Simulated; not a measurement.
Functionals compared on H on the 1x1 (111) surface of ceria (cut with top plane O), one in a 2x2 cell, started at the site 'over O at depth 1.6 Å', in the program (plane waves, PAW). The structure was relaxed with PBE; the other rows are single points on it, each with its references at the same level. Cutoff 420 eV (500 eV for r2SCAN). The points keep PBE's geometry. All rows used the mesh 3x3x1.

Host crystal: ceria, with a band gap (PBE, scalar-relativistic without spin-orbit coupling).

Model: 37-atom slab, 7.8 Å thick at the start under the adsorbate (thin: gaps and levels are the slab's own), 3x3x1 mesh, Fermi-Dirac 0.01 eV, dipole correction, 16 atoms held, the rest relaxed; start symmetry kept, larger cells not searched; spin-polarised, ending with about 1.0 μB a cell; orders that need a larger cell were not tried, no spin-orbit, no U, no dispersion correction. The H atom ends unbound, about 2.5 Å from the nearest O atoms, held over the hollow by the start symmetry. This is not the stable state of H on ceria, which is a hydroxyl on a surface O, so the energies are close to the cost of freeing an H atom from H2. These notes are the PBE run's. RPBE: The program's check for a lower electronic state was not made. r2SCAN: The program's check for a lower electronic state was not made. HSE06: The program's check for a lower electronic state was not made. Adsorption energies are against ½ H2(g). A negative adsorption energy means that the adsorbate is more stable on the surface than in its reference.

```json
[
 {"functional": "PBE", "adsorption energy (eV)": "2.26", "gap of the slab on its k-mesh (eV)": "1.36", "highest filled level below the top vacuum level (eV)": "5.96", "magnetic moment of the cell (μB)": "1.00"},
 {"functional": "RPBE", "adsorption energy (eV)": "?", "gap of the slab on its k-mesh (eV)": "?", "highest filled level below the top vacuum level (eV)": "?", "magnetic moment of the cell (μB)": "1.00"},
 {"functional": "r2SCAN", "adsorption energy (eV)": "2.19", "gap of the slab on its k-mesh (eV)": "1.71", "highest filled level below the top vacuum level (eV)": "6.31", "magnetic moment of the cell (μB)": "1.00"},
 {"functional": "HSE06", "adsorption energy (eV)": "2.30", "gap of the slab on its k-mesh (eV)": "2.92", "highest filled level below the top vacuum level (eV)": "6.91", "magnetic moment of the cell (μB)": "1.00"}
]
```

What belongs in the gaps?


- RPBE, adsorption energy (eV): 2.39
- RPBE, gap of the slab on its k-mesh (eV): 1.39
- RPBE, highest filled level below the top vacuum level (eV): 5.87

The program is a quantum-chemistry and plane-wave code.
